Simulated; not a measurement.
Take TaS2 in the CdI2 type structure (space group P-3m1, No. 164; a = 3.332 Å, c = 5.785 Å; layered, stacked along the Cartesian z axis; relaxed with 0.1 eV smearing) as the base.

(Cell as relaxed with PBE-D3(BJ).)

Levels (PAW, earlier PAW set): PBE-D3(BJ) (420 eV, scalar-relativistic without spin-orbit coupling); r2SCAN+rVV10 (500 eV, no SOC).

Each level relaxes its own structure.

| base | PBE-D3(BJ) | r2SCAN+rVV10 |
|---|---|---|
| volume per atom | 18.54 Å³ | 19.49 Å³ |
| lattice parameter a | 3.332 Å | 3.369 Å |
| band gap | zero | zero |

Modification: an isotropic linear strain of +3.02 %, atoms relaxed at fixed cell.

| quantity | PBE-D3(BJ) | r2SCAN+rVV10 |
|---|---|---|
| energy relative to the base (free energy F) | +25 meV/atom | +26 meV/atom |
| pressure (mean of the normal stresses, compression positive) | -4.3 GPa | -4.2 GPa |
| largest internal atomic displacement | 0.085 Å | 0.086 Å |

PBE-D3(BJ)'s energy relative to the base lies 0.9 meV/atom below r2SCAN+rVV10's. Neither level is exact; r2SCAN+rVV10 is the comparison here, not a measurement.

Stability against distortions was not tested. The final runs are not spin-polarised. An odd electron count without spin: TaS2.
